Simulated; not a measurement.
Data:

```yaml
crystal:
  lattice:
    - [3.15413, 0.00000, 0.02113]
    - [-1.57707, 2.73156, -0.01057]
    - [0.08134, 0.00000, 12.14083]
  atoms:
    - { symbol: W, position: [0.66715, 0.33429, 0.75000] }
    - { symbol: W, position: [0.33285, 0.66571, 0.25000] }
    - { symbol: S, position: [0.65986, 0.33239, 0.37970] }
    - { symbol: S, position: [0.32747, 0.66761, 0.87970] }
    - { symbol: S, position: [0.34014, 0.66761, 0.62030] }
    - { symbol: S, position: [0.67253, 0.33239, 0.12030] }
```

No spin polarisation.

All numbers come from PBE-D3(BJ) (PAW; 420 eV plane waves; no spin-orbit coupling). k-mesh 12×12×3 (Γ-centred); smearing 0.05 eV (Fermi–Dirac).

Question: Predict the smallest direct gap, band gap and pressure.

Answer: The smallest direct gap is 1.83 eV, the band gap is 0.89 eV and the pressure (mean of the normal stresses, compression positive) is 0.01 GPa.

With W present, leaving out spin-orbit coupling can change the band edges. The cells carry an imposed strain or load. Whether these cells are dynamically stable was not tested. The cell was made from WS2 (space group P6_3/mmc, No. 194; layered, stacked along the Cartesian z axis) by this change: tensor shear ε_xz = +0.67 %.
